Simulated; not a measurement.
Starting structure for C on the 1x1 (100) surface of rock-salt TiC (cut with top plane C + Ti), one in a 1x1 cell, started at the site 'bridge C-Ti (span 2.2 Å)'.

Host crystal: rock-salt TiC, a metal or without a clear band gap (PBE).

```yaml
crystal:
  lattice:
    - [3.06391, 0.00000, 0.00000]
    - [0.00000, 3.06391, 0.00000]
    - [0.00000, 0.00000, 25.50000]
  atoms:
    - { symbol: C, position: [0.00000, 0.00000, 0.37102] }
    - { symbol: Ti, position: [0.50000, 0.50000, 0.37574] }
    - { symbol: C, position: [0.50000, 0.50000, 0.45751] }
    - { symbol: Ti, position: [0.00000, 0.00000, 0.45820] }
    - { symbol: C, position: [0.00000, 0.00000, 0.54249] }
    - { symbol: Ti, position: [0.50000, 0.50000, 0.54180] }
    - { symbol: C, position: [0.50000, 0.50000, 0.62898] }
    - { symbol: Ti, position: [0.00000, 0.00000, 0.62426] }
    - { symbol: C, position: [0.25000, 0.25000, 0.70898] }
```

Method: PBE (plane waves to 420 eV, PAW).

Set-up: 9 atoms, 6.6 Å thick at the start under the adsorbate (thin: gaps and levels are the slab's own); mesh 10x10x1; 0.1 eV smearing; dipole correction on; 4 atoms held, the rest relaxed; start symmetry kept, larger cells not searched; no spin, no spin-orbit, no U, no dispersion correction. Held atoms (counted from 1): 1, 2, 3, 4.

**Question.** Which atoms move most when this structure relaxes, how far, and what energy is gained?

**Answer.** the energy falls by 3.47 eV; the adsorbate paired with a surface C atom. At the end it is bonded to C + 4 Ti. In PBE it is, or lies within 0.03 eV of, the lowest of the starts that converged. Moves over a fifth of the largest (Å, atoms counted from 1):

| atom | Δx | Δy | Δz |
|---|---|---|---|
| C9 | 0.76 | 0.76 | -0.82 |

Path of the relaxation:

| step | E − E_final (eV) | largest force component (eV/Å) |
|---|---|---|
| 1 | 3.473 | 2.561 |
| 2 | 2.770 | 2.640 |
| 4 | 1.336 | 3.533 |
| 5 | 0.727 | 3.483 |
| 6 | 0.602 | 7.503 |
| 7 | 0.147 | 1.364 |
| 9 | 0.002 | 0.149 |
| 11 | 0.000 | 0.018 |
